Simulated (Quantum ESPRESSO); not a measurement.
A self-consistent single point of Ni6OF11 (P1, 18 atoms in the cell) with Quantum ESPRESSO.

Level of theory: PBEsol, PSlibrary PAW (PBE) pseudopotentials (plane waves; Quantum ESPRESSO).

The change in words: lattice scaled by 0.985; ecutwfc: 55 Ry → 33 Ry; ecutrho: 330 Ry → 198 Ry. Reference geometry:
```xyz
18
Lattice="4.6226 0.0000 0.0000 0.0412 5.5436 0.0000 0.0440 0.4808 7.6492" Properties=species:S:1:pos:R:3 pbc="T T T"
Ni     2.4271     3.2195     7.6235
Ni     2.3220     1.0915     2.5609
Ni     2.3715     4.9343     5.0932
Ni     0.0575     3.8492     2.5341
Ni     4.6283     2.1783     5.1506
Ni     4.6407     0.5167     7.6400
O      3.7725     2.0751     6.8779
F      3.7672     3.7720     4.3196
F      3.7650     5.4597     1.7783
F      3.2926     4.8544     6.8688
F      3.2410     2.6925     1.7838
F      3.2526     0.9902     4.3233
F      1.4591     5.0236     3.3161
F      1.4630     3.3353     5.8738
F      1.4155     1.1765     0.7799
F      0.9541     0.5668     5.8714
F      0.9248     2.2513     3.3587
F      0.9501     3.9421     0.7383
```
Moments meant for the start (each program seeds them in its own way; μB, in the order of the atoms Ni Ni Ni Ni Ni Ni O F F F F F F F F F F F): 2.0 2.0 2.0 2.0 2.0 2.0 0.0 0.0 0.0 0.0 0.0 0.0 0.0 0.0 0.0 0.0 0.0 0.0.

Reference input (self-consistent single point, DFT, PBEsol, plane waves, PSlibrary PAW (PBE) pseudopotentials): ecutwfc = 55 Ry; ecutrho = 330 Ry; occupations = smearing; smearing = gauss; degauss = 0.00147 Ry; nspin = 2; input_dft = pbesol; K_POINTS = automatic 3 3 2 0 0 0; conv_thr = 1e-10 Ry; mixing_beta = 0.3. This run's input differs from it in these lines:

```diff
@@ -12,4 +12,4 @@
   ntyp = 3,
-  ecutwfc = 55,
-  ecutrho = 330,
+  ecutwfc = 33,
+  ecutrho = 198,
   occupations = 'smearing',
@@ -30,20 +30,20 @@
 ATOMIC_POSITIONS angstrom
-Ni    2.4271057743    3.2195286605    7.6235106477
-Ni    2.3220357718    1.0915264524    2.5608796855
-Ni    2.3714717284    4.9342737527    5.0931513181
-Ni    0.0575372233    3.8492378647    2.5341074435
-Ni    4.6282866434    2.1782686837    5.1505969002
-Ni    4.6407399174    0.5167200619    7.6400329456
-O     3.7725001780    2.0751364556    6.8779419540
-F     3.7672488370    3.7719898008    4.3195865085
-F     3.7650240601    5.4596596702    1.7782888058
-F     3.2926227536    4.8543542901    6.8687628996
-F     3.2409898125    2.6924624510    1.7837962384
-F     3.2526190224    0.9902083262    4.3232581303
-F     1.4591195176    5.0235814566    3.3160863862
-F     1.4629519542    3.3353328910    5.8737534027
-F     1.4155017369    1.1765420926    0.7799136555
-F     0.9540741371    0.5667534474    5.8713821470
-F     0.9248430066    2.2513431945    3.3586924971
-F     0.9500973076    3.9420796399    0.7383019422
+Ni    2.3906991789    3.1712362075    7.5091581674
+Ni    2.2872052130    1.0751537165    2.5224665505
+Ni    2.3358997049    4.8602601458    5.0167541682
+Ni    0.0566742397    3.7914996357    2.4960958915
+Ni    4.5588622991    2.1455949759    5.0733380679
+Ni    4.5711287149    0.5089695630    7.5254326312
+O     3.7159126265    2.0440097852    6.7747729866
+F     3.7107401160    3.7154103505    4.2547928125
+F     3.7085487707    5.3777651921    1.7516145155
+F     3.2432334378    4.7815395324    6.7657316178
+F     3.1923749760    2.6520757518    1.7570393368
+F     3.2038296873    0.9753554175    4.2584093601
+F     1.4372328044    4.9482281775    3.2663451685
+F     1.4410076943    3.2853033206    5.7856472399
+F     1.3942692155    1.1588940650    0.7682149690
+F     0.9397629834    0.5582523888    5.7833115529
+F     0.9109703798    2.2175733108    3.3083121887
+F     0.9358459266    3.8829487273    0.7272274305
 K_POINTS automatic
@@ -51,5 +51,5 @@
 CELL_PARAMETERS angstrom
-   4.6225960000     0.0000000000     0.0000000000
-   0.0412090000     5.5436240000     0.0000000000
-   0.0439970000     0.4808200000     7.6492120000
+   4.5532570000     0.0000000000     0.0000000000
+   0.0405910000     5.4604700000     0.0000000000
+   0.0433370000     0.4736080000     7.5344740000
```

Output, abridged:

```
     Self-consistent Calculation

     iteration #  1     ecut=    33.00 Ry     beta= 0.30

     Threshold (ethr) on eigenvalues was too large:
     Diagonalizing with lowered threshold

     total energy              =   -1786.26172148 Ry
     estimated scf accuracy    <       1.12859963 Ry

     total magnetization       =    11.13 Bohr mag/cell
     absolute magnetization    =    11.13 Bohr mag/cell

     iteration #  2     ecut=    33.00 Ry     beta= 0.30

     total energy              =   -1786.16337221 Ry
     estimated scf accuracy    <       1.71896500 Ry

     total magnetization       =     9.31 Bohr mag/cell
   [... lines left out ...]
     atom   8 (R=0.176)  charge=  6.4072  magn=  0.1469
     atom   9 (R=0.176)  charge=  6.4042  magn=  0.1457
     atom  10 (R=0.176)  charge=  6.4036  magn=  0.1576
     atom  11 (R=0.176)  charge=  6.4012  magn=  0.1479
     atom  12 (R=0.176)  charge=  6.4038  magn=  0.1493
     atom  13 (R=0.176)  charge=  6.4060  magn=  0.1411
     atom  14 (R=0.176)  charge=  6.4018  magn=  0.1576
     atom  15 (R=0.176)  charge=  6.4014  magn=  0.1556
     atom  16 (R=0.176)  charge=  6.4059  magn=  0.1528
     atom  17 (R=0.176)  charge=  6.4050  magn=  0.1364
     atom  18 (R=0.176)  charge=  6.3959  magn=  0.1328
     End of self-consistent calculation

     the Fermi energy is     6.9001 ev

!    total energy              =   -1786.50526027 Ry
     estimated scf accuracy    <          3.4E-11 Ry
     smearing contrib. (-TS)   =      -0.00000291 Ry
     internal energy E=F+TS    =   -1786.50525736 Ry

     total magnetization       =    13.00 Bohr mag/cell
     absolute magnetization    =    13.10 Bohr mag/cell

     convergence has been achieved in  30 iterations

     Forces acting on atoms (cartesian axes, Ry/au):

     atom    1 type  1   force =     0.02708028   -0.02772010   -0.01562131
     atom    2 type  1   force =     0.00159275    0.00030233   -0.00324300
     atom    3 type  1   force =     0.00164113    0.00156302    0.00192760
     atom    4 type  1   force =    -0.00182790    0.00010144   -0.00110819
   [... lines left out ...]

     Total force =     0.076642     Total SCF correction =     0.000010

          total   stress  (Ry/bohr**3)                   (kbar)     P=     -162.20
  -0.00115181   0.00006971   0.00004444         -169.44       10.26        6.54
   0.00006971  -0.00110925  -0.00007621           10.26     -163.18      -11.21
   0.00004444  -0.00007621  -0.00104681            6.54      -11.21     -153.99

   JOB DONE.
```

The run converged in 30 iterations. Against the reference run the free energy rises by 237 meV/atom, the pressure goes from -1.13 to -16.22 GPa, the largest force hardly changes (1.105 to 1.113 eV/Å), the gap on the mesh goes from 0.204 to 0.071 eV and the size of the net moment stays at 0.72 μB/atom. Compression by itself would raise the pressure: its fall here is an artefact of the 33 Ry cutoff, too low for these pseudopotentials (Pulay stress). The rise in energy also holds this basis-set error, so neither figure shows the effect of the smaller cell alone.

The starting cell comes from a database of computed structures (which also holds hypothetical and non-ambient phases and stackings), without a prior relaxation at this level. Its lattice was rescaled by a random factor within 2.5 % of one. For this run, on top of that: lattice scaled by 0.985. The magnetic order is the one reached from the typed start; others were not searched systematically. Forces in this geometry exceed 1 eV/Å.

Cost on one core of a shared machine: roughly 10 min.
